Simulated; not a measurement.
```
CELL_PARAMETERS angstrom
      3.68646     0.00000     0.00000
     -1.84323     3.19257     0.00000
      0.00000     0.00000     6.63910
ATOMIC_POSITIONS crystal
  O  0.00000 0.00000 0.01523
  Ce 0.33333 0.66667 0.90533
  O  0.66667 0.33333 0.77025
  O  0.00000 0.00000 0.51523
  Ce 0.66667 0.33333 0.40533
  O  0.33333 0.66667 0.27025
```

A hypothetical hexagonal stacking of CeO2 layers, not the fluorite structure of real ceria. No spin polarisation.

Calculations: PBEsol-D3(BJ), PAW, 420 eV (no SOC). Γ-centred 10×10×5 mesh, Fermi–Dirac width 0.05 eV.

Q: What band gap does the calculation give?

A: 1.99 eV.

Q: What is the computed gap character (in this cell's own zone, which can be folded)?

A: Indirect, Γ–M (0.62 of the way along) → K–Γ (0.33 of the way along). The smallest direct gap is only slightly larger, 2.02 eV.

The state of the f shell was not checked for lower solutions. Relaxations keep the symmetry of their start, so a distortion to a lower symmetry or another phase is not found. No spin polarisation for CeO2.
